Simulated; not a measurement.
**Parameter sweep on the (101) slab of Co (cut from a parent of space group no. 194; 12 atoms in the cell)**

```yaml
crystal:
  lattice:
    - [2.42856, 0.00000, 0.00000]
    - [1.21428, 8.22420, 0.00000]
    - [0.00000, 0.00000, 18.03290]
  atoms:
    - { symbol: Co, position: [0.69480, 0.06874, 0.39008], spin: 3.0 }
    - { symbol: Co, position: [0.92845, 0.60144, 0.33272], spin: 3.0 }
    - { symbol: Co, position: [0.55617, 0.34599, 0.34229], spin: 3.0 }
    - { symbol: Co, position: [0.83342, 0.79149, 0.43787], spin: 3.0 }
    - { symbol: Co, position: [0.22750, 0.00334, 0.50478], spin: 3.0 }
    - { symbol: Co, position: [0.46115, 0.53604, 0.44743], spin: 3.0 }
    - { symbol: Co, position: [0.08887, 0.28059, 0.45699], spin: 3.0 }
    - { symbol: Co, position: [0.36612, 0.72609, 0.55257], spin: 3.0 }
    - { symbol: Co, position: [0.76019, 0.93794, 0.61948], spin: 3.0 }
    - { symbol: Co, position: [0.99384, 0.47064, 0.56213], spin: 3.0 }
    - { symbol: Co, position: [0.62157, 0.21519, 0.57169], spin: 3.0 }
    - { symbol: Co, position: [0.89882, 0.66069, 0.66727], spin: 3.0 }
```
(The spins are starting values, not results.)

Base run A: PBE, PAW files, self-consistent single point.

Its settings: basis.ecutwfc = 30.9 Ry; kpoints.mp_grid.grid = 7 7 1; hamiltonian.xc = pbe; hamiltonian.pseudopotentials = {kind: paw} (the program's default PAW files); magnetization.spin_polarized = true; scf.occupations.method = fermi_dirac; scf.occupations.width = 0.0073 Ry; efield.axis = 3; efield.dipole_correction = true.

The starting cell comes from a database of computed structures (which also holds hypothetical and non-ambient phases and stackings), without a prior relaxation at this level. The slab is cut from that crystal, and its faces are unrelaxed. Its lattice was rescaled in the plane by a random factor within 2.5 % of one. The magnetic order is the one reached from the typed start; others were not searched systematically. Without a gap this mesh is coarse (it stands for a supercell whose shortest in-plane vector is 17 Å).

ΔF is the free energy per atom less that of run A. 

These are the values that this program gave, and no reference: magnetic slabs can end in a higher state.

```tsv
run	scf.occupations.width	ΔF (meV/atom)	largest force (eV/Å)	size of the net moment (μB/atom)	TS (meV/atom)
A	0.0073 Ry	0.00	0.681	1.70	42.1
B	0.0001 Ry	21.2	0.699	1.68	0.0
C	0.0007 Ry	21.0	0.697	1.68	0.4
D	0.0018 Ry	19.9	0.703	1.69	2.6
E	0.0037 Ry	15.7	0.702	1.69	10.9
F	0.011 Ry	-27.1	0.663	1.69	98.5
G	0.0147 Ry	-66.9	0.650	1.67	185.5
H	0.0367 Ry	-643.6	0.560	0.61	1505.3
I	0.0588 Ry	-1731.3	0.775	0.00	3251.5
```

Run F against A: The free energy goes down by 27.1 meV/atom, the largest force goes from 0.681 to 0.663 eV/Å and the size of the net moment moves little (1.70 to 1.69 μB/atom).

Run B against A: The free energy rises by 21.2 meV/atom, the largest force goes from 0.681 to 0.699 eV/Å and the size of the net moment hardly changes (1.70 to 1.68 μB/atom).

Run C against A: The free energy rises by 21.0 meV/atom, the largest force goes from 0.681 to 0.697 eV/Å and the size of the net moment moves little (1.70 to 1.68 μB/atom).

Runs I lost their moments and ended non-magnetic.

Keys are those of the program.
